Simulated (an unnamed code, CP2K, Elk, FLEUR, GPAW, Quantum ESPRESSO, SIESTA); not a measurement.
Br (P1, 4 atoms in the cell) computed with different codes at matched settings

Self-consistent single point, at a second geometry (atoms moved at random). First geometry:

```
CELL_PARAMETERS angstrom
      2.28883    -3.40770     0.00000
      2.28883     3.40770     0.00000
      0.00000     0.00000     8.91010
ATOMIC_POSITIONS crystal
  Br 0.86100 0.86100 0.88900
  Br 0.63900 0.63900 0.38900
  Br 0.36100 0.36100 0.61100
  Br 0.13900 0.13900 0.11100
```

Second geometry:
```xyz
4
Lattice="2.2888 -3.4077 0.0000 2.2888 3.4077 0.0000 0.0000 0.0000 8.9101" Properties=species:S:1:pos:R:3 pbc="T T T"
Br     3.8992    -0.0197     7.9352
Br     2.9207     0.0187     3.4959
Br     1.6520    -0.0046     5.4410
Br     0.6834     0.0055     0.9481
```

Shared settings, as the unnamed code writes them: kpoints.mp_grid.grid = 5 5 2; scf.occupations.method = fermi_dirac; scf.occupations.width = 0.02 eV. Potentials and cutoffs stand in the table.

| code | model | ΔF from the first geometry (meV/atom) | pressure (GPa) | largest force (eV/Å) | gap on the mesh (eV) | cutoff |
|---|---|---|---|---|---|---|
| GPAW | PBE, GPAW PAW datasets PBE (gpaw-data 1.0.1) | 7.2 | 0.50 | 0.550 | 1.641 | 550 eV |
| SIESTA | GGA PBE, numerical atomic orbitals DZP, PseudoDojo PBE standard norm-conserving potentials (rewritten from UPF to PSML) | 10.4 | -0.31 | 0.983 | 1.595 | grid 350 Ry |
| Elk | PBE, all-electron FP-LAPW, Elk's shipped species files, default APW+lo basis | 6.9 | – | – | 1.633 | default |
| unnamed code | PBE, default PAW files | 6.4 | 0.28 | 0.413 | 1.650 | default |
| CP2K | PBE, GPW, DZVP-MOLOPT-SR-GTH basis, GTH-PBE potentials (GTH_POTENTIALS) | 9.5 | 1.38 | 0.996 | 1.567 | grid 400 Ry |
| Quantum ESPRESSO | PBE, PseudoDojo standard norm-conserving (PBE) pseudopotentials | 6.6 | 0.28 | 0.429 | 1.622 | 50 Ry |
| FLEUR | PBE, all-electron FLAPW (FLEUR), scalar-relativistic valence | 6.8 | – | 0.482 | 1.645 | Kmax 3.9 1/bohr |

Size of the force on each atom (eV/Å): Sizes of forces hide their directions.

```json
[
 {"code": "GPAW", "Br1": "0.249", "Br2": "0.550", "Br3": "0.541", "Br4": "0.258"},
 {"code": "SIESTA", "Br1": "0.592", "Br2": "0.983", "Br3": "0.973", "Br4": "0.605"},
 {"code": "unnamed code", "Br1": "0.210", "Br2": "0.413", "Br3": "0.404", "Br4": "0.215"},
 {"code": "CP2K", "Br1": "0.592", "Br2": "0.996", "Br3": "0.982", "Br4": "0.608"},
 {"code": "Quantum ESPRESSO", "Br1": "0.214", "Br2": "0.429", "Br3": "0.421", "Br4": "0.220"},
 {"code": "FLEUR", "Br1": "0.223", "Br2": "0.482", "Br3": "0.473", "Br4": "0.230"}
]
```

A dash marks a value that a program does not give, or that is left out as unsure.

Gaps are read on the mesh.

The spread over the programs that give each value: ΔF from the first geometry within 4.0 meV/atom; pressure within 1.69 GPa; largest force within 0.583 eV/Å; gap on the mesh within 0.083 eV.

SIESTA and CP2K use small atom-centred bases, whose incompleteness enters pressures, forces and empty levels differently from a plane-wave cutoff. Elk and FLEUR treat all electrons, but the usual bases taken here (sphere radii, linearisation, local orbitals, empty states) were not tested for convergence, so the values are no reference for the others. The unnamed code's pressure is given at a fixed set of plane waves, as the other plane-wave codes print theirs. In the pressure, CP2K (by 1.09) lies more than 1 GPa from the median of the plane-wave programs. In the force vectors, GPAW (by 0.126), SIESTA (by 0.562) and CP2K (by 0.579) lie more than 0.08 eV/Å from the median of the plane-wave programs.

The starting cell has typed, rounded lattice constants, without a prior relaxation at this level. Its lattice was rescaled by a random factor within 2.5 % of one. For this run, on top of that: atoms moved at random.

Left out of this page: ABINIT (with a known weakness of the program).

Keys are those of the unnamed code.
